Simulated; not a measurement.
The structure below was relaxed with plane-wave PAW DFT at the r2SCAN+rVV10 level (unnamed code 500 eV), no spin-orbit coupling.

Space group Cmcm (No. 63); a = 13.648 Å, b = 5.518 Å, c = 4.701 Å, α = β = γ = 90.00°

```tsv
atom	site	symmetry	x	y	z
Pb	8g	..m	0.1503	0.2388	0.2500
O	8g	..m	0.3076	0.3424	0.2500
```

**Question.** Write out a cell with all atoms.

**Answer.** 
```
PbO
1.0
   13.64792     0.00000     0.00000
    0.00000     5.51838     0.00000
    0.00000     0.00000     4.70116
Pb O
8 8
Direct
  0.65030   0.26117   0.75000
  0.65030   0.73883   0.25000
  0.84970   0.76117   0.75000
  0.84970   0.23883   0.25000
  0.15030   0.76117   0.75000
  0.15030   0.23883   0.25000
  0.34970   0.26117   0.75000
  0.34970   0.73883   0.25000
  0.69241   0.65764   0.75000
  0.69241   0.34236   0.25000
  0.80759   0.15764   0.75000
  0.80759   0.84236   0.25000
  0.19241   0.15764   0.75000
  0.19241   0.84236   0.25000
  0.30759   0.65764   0.75000
  0.30759   0.34236   0.25000
```
This is the conventional cell.

No phonon test of stability was made. The cell was made from PbO (space group Pbcm, No. 57) by this change: the layers are restacked (one layer a cell, next layer shifted by [0, 1/2], start Cmcm; a/√3 is a third of the long diagonal of a hexagonal layer's cell, and shifts in brackets are in units of the in-plane vectors) and relaxed.
